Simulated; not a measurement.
Cost and result by functional for the surface energy of the (001) surface of rutile-type MgF2 in its 1x1 cell (cut with top plane 2 F + Mg, bottom plane 2 F + Mg), outermost plane spacing 1.55 Å in the ideal cut, in the program (plane waves, PAW). Single points on the PBE structure, on one kind of machine; costs are rough ratios of the slab run's core time (references not counted) to the cheapest single point. r2SCAN's cost holds its higher cutoff (500 against 420 eV). Differences are taken against HSE06 for comparison alone: no measured value is at hand, so the table doesn't rank accuracy. HSE06 ran on a coarser k-mesh, which lowers its cost and may add a little to its shift (not tested here).

Model: 24-atom slab, F16Mg8, 10.8 Å thick at the start, 6x6x1 mesh, Fermi-Dirac 0.025 eV, dipole correction, all atoms relaxed; held to the start's symmetry, so lower structures may exist; no spin, no spin-orbit, no U. These notes are the PBE run's.

```csv
functional,relative cost,surface energy (J/m²),less HSE06 (J/m²)
PBEsol,1,1.00,0.02
RPBE,1,0.78,-0.21
LDA,1,1.17,0.18
r2SCAN,3,1.12,0.13
HSE06,8,0.99,0.00
PBE (the relaxed run's value),–,0.92,-0.07
```

The values span 0.39 J/m², while the single points' costs differ by a factor of roughly 8. Differences are of unrounded values.

The program is a code for electronic structure.
